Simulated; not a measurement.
## ZnS, response to strain

The parent structure is ZnS in the zinc blende structure (space group F-43m, No. 216; a = 5.4434 Å). Axes: x, y, z lie along the cube axes.

Strains are applied to the cell and any free atomic positions relax; under biaxial strain the out-of-plane vector relaxes too.

Level of theory: PBE, PAW, cutoff 420 eV, no spin-orbit coupling.

```csv
"biaxial strain, plane normal [111], relaxed out of plane (%)",band gap (eV)
0,2.02
0.42,1.97
0.83,1.92
1.25,1.87
1.67,1.83
2.08,?
2.5,1.74
```

Question: Fit E_g = E₀ + Dε (ε in %) to the rows shown and predict the withheld row.

Answer: Least squares on the printed values gives E₀ = 2.02 eV, D = -112 meV per % of strain (largest residual 0.01 eV); this predicts 1.78 eV, and the run gives 1.78 eV, in agreement.

Stability against distortions was not tested.
